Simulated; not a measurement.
Checking a run of the unnamed code on Fe2O3 (R-3c, 10 atoms in the cell). The aim is a self-consistent single point with DFT, LDA (PW92), plane waves, PAW files made with PBE.

Cell that was meant: a = 5.5065 Å, b = 5.5065 Å, c = 5.5065 Å, α = 55.68°, β = 55.68°, γ = 55.68°.

Part of the input:

Unnamed-code input:
```yaml
    - { symbol: O, position: [0.25000000, 0.94460000, 0.55540000] }
basis:
  ecutwfc: 420.0 eV
  ecutrho_ratio: 2
kpoints:
  mp_grid: { grid: [4, 4, 4] }
hamiltonian:
```

The program printed (abridged):

```
WARN basis.ecutrho_ratio = 2 (ecutrho = 840 eV) is below the records' recommended cutoff
   [... lines left out ...]
PAW frozen core: O, regenerated for the run's functional, and the local potential with it
Initial density: superposition of atomic densities (chi_scale 0.1, normalization cell, long waves kept (reshape's long-wave potential 0.01 eV rms))
Starting moments: Σ|m| = 16 μB on 4 of 10 sites
Initial wavefunctions: pseudopotential atomic-orbital guess
Eigensolver: davidson
Functional: x = slater, c = lda
SCF iter   1: F=—  HF=-21005.969012 eV  |F-HF|=—  |Δ(HF+E_count)|=         —  Δρ=1.40e-1 (↑5.19e-2 ↓1.40e-1)  dr2=1.91e1  dr2_m=5.85e0  M=10.566 μB ∫|m|=10.653 μB  β_m=0.30  ethr=3.10e-3  ⟨swp⟩=5.2  Hψ=5854  notcnv=0  defer=28
Mixer restart at iter 1: flushing history
all-band conjugate gradients solve this SCF's bands
preconditioner: auto → Kerker (q_TF=auto, 2.701 Å⁻¹)
   [... lines left out ...]
SCF iter  12: F=—  HF=-21006.192884 eV  |F-HF|=—  |Δ(HF+E_count)|=   2.34e-7  Δρ=2.66e-6 (↑2.66e-6 ↓2.33e-6)  dr2=2.66e-8  dr2_m=7.80e-10  M=13.814 μB ∫|m|=13.826 μB  β_m=0.98  ethr=4.83e-9  ⟨swp⟩=2.0  Hψ=2534  notcnv=0  defer=119
SCF iter  13: F=-21006.192885 eV  HF=-21006.192885 eV  |F-HF|=1.07e-9  |Δ(HF+E_count)|=   7.33e-9  Δρ=2.03e-6 (↑1.97e-6 ↓2.03e-6)  dr2=3.98e-9  dr2_m=2.82e-9  M=13.814 μB ∫|m|=13.826 μB  ethr=2.66e-11  ⟨swp⟩=7.7  Hψ=7076  notcnv=0
SCF 1 converged in 13 iterations: F = -21006.192885 eV  dr2 = 3.98e-9
Crystal: 10 atoms, lattice volume = 106.219 Å³
Initial density: read from a saved state, or passed on in memory by an earlier SCF of this step, an earlier step, the calling program or the single point that …
Starting moments: Σ|m| = 16 μB on 4 of 10 sites; this step starts from the density that it was given
Initial wavefunctions: those read from a saved state, or passed on in memory by an earlier step or the calling program
iter 1 solved again at ethr=3.97e-12 eV; its pass at ethr=1.00e-6 eV (dr2=3.97e-9 eV) is discarded
   [... lines left out ...]
preconditioner: auto → Kerker (q_TF=auto, 2.701 Å⁻¹)
spin=Collinear: Kerker preconditioning applied to the charge; magnetization (m = ρ↑ − ρ↓) channel mixes plain (no charge-response kernel on spin).
WARN: an SCF from antiferromagnetic starting moments (-4.00, -4.00, 4.00, 4.00, 0.00, 0.00, 0.00, 0.00, 0.00, 0.00 Bohr magnetons, atom by atom) was not made, …
Absolute magnetization: 13.8261 μB (∫|ρ↑−ρ↓|, with the PAW one-centre terms)
Free energy (F): -21006.192885 eV
Fermi energy:    10.057137 eV
   [... lines left out ...]
  P = ⅓ Tr σ = -26.0880 GPa (-260.880 kbar)
  The stress holds the Pulay correction, which leaves out the density cutoff's part. Without it, at fixed plane waves, as pw.x and ABINIT print it …
settings of this run that can trade accuracy for cost: basis.ecutrho_ratio < 4. Do not mix this run's numbers with those of runs without the same settings …
```

Problem. Can these results be used? Check the input.

Solution. The run is not sound. The fault is a density cutoff or grid that is too coarse. The charge density holds wave vectors up to twice those of the orbitals (four times the energy cutoff), and augmentation charges need more still. To fix it, restore the density cutoff. The run converged in 17 iterations without an error; against the sound input the free energy drops by 2.9 meV/atom, the pressure goes from -26.65 to -26.09 GPa, the largest force moves little (0.762 to 0.765 eV/Å) and the size of the net moment stays at 1.38 μB/atom. The log warns of the low cutoff in its first line: “WARN basis.ecutrho_ratio = 2 (ecutrho = 840 eV) is below the records' recommended cutoff”. At a fixed set of plane waves, without the program's Pulay estimate, the pressure is -26.77 GPa against -27.32 GPa.

The sound input it was made from differs as follows (other fixes are possible):
```diff
-  ecutrho_ratio: 2
```

With that input, the run converged in 17 iterations: free energy E − TS (on the zero of these files) -21006.1638 eV; Fermi level (on the code's own zero) 10.06 eV; pressure -26.65 GPa; largest force (vector length) 0.762 eV/Å; size of the cell's spin moment 13.81 μB (DFT, LDA (PW92), plane waves, PAW files made with PBE).

On the sound input: the starting cell comes from a database of computed structures (which also holds hypothetical and non-ambient phases and stackings), without a prior relaxation at this level. Its lattice was rescaled by a random factor within 2.5 % of one. Both runs are ferromagnetic, as their starting moments were set, whereas hematite (this phase of Fe2O3) is antiferromagnetic. The input is thus sound in its density cutoff only, and its values are not those of the ground state. The program warned that, by what it read of turns of the moments, another magnetic order lies lower. With a pressure of about -27 GPa the cell is away from its equilibrium volume at this level. The unnamed code's pressure includes its estimate of the finite-basis (Pulay) stress. Without the estimate this run gives -27.32 GPa.
